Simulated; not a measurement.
BAs in the zinc blende structure; conventional cell a = b = c = 4.7326 Å, α = β = γ = 90.00°.

Dynamical quadrupoles are not included, which affects long acoustic waves in this non-centrosymmetric crystal.

What linear thermal expansion coefficient does the quasi-harmonic free energy on LDA density-functional theory (plane waves, PAW) give at 700 K, and what isobaric heat capacity per mole of formula units and Grüneisen parameter?

α = 6.2 × 10⁻⁶ K⁻¹; C_P = 46.5 J/(mol K); γ = 0.91. Whether this phase is the stable one at each condition was not tested.

The program is a code for electronic structure.
